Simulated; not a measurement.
# InP: In → Al

The parent structure is InP in the zinc blende structure (space group F-43m, No. 216; a = 5.879 Å).

It is then changed as follows: Al takes the place of In on all its sites; the structure is relaxed again.

Calculations: PBEsol, scalar-relativistic without spin-orbit coupling, earlier PAW set. Γ-centred 10×10×10 mesh, Fermi–Dirac width 0.05 eV.

| quantity | base | changed | shift |
|---|---|---|---|
| volume per atom | 25.40 Å³ | 20.46 Å³ | -4.934 Å³ |
| density | 4.77 g/cm³ | 2.35 g/cm³ | -2.415 g/cm³ |
| lattice parameter a | 587.9 pm | 547.0 pm | -40.85 pm |
| space group | F-43m (No. 216) | F-43m (No. 216) | – |
| shortest interatomic distance | 254.6 pm | 236.9 pm | -17.7 pm |
| band gap | 0.57 eV | 1.45 eV | +0.887 eV |
| gap character | direct at Γ | indirect, Γ → X | – |
| electron mass (principal values) | 0.045 mₑ (at Γ) | 0.24, 0.24, 0.77 mₑ (at X) | – |
| hole mass (degenerate bands, along [100]) | 0.045, 0.43, 0.43 mₑ (at Γ) | 0.19, 0.54, 0.54 mₑ (at Γ) | – |

Effective masses come from finite differences of ±0.01 Å⁻¹. One number stands for values within 4 % of each other. Whether these cells are dynamically stable was not tested.
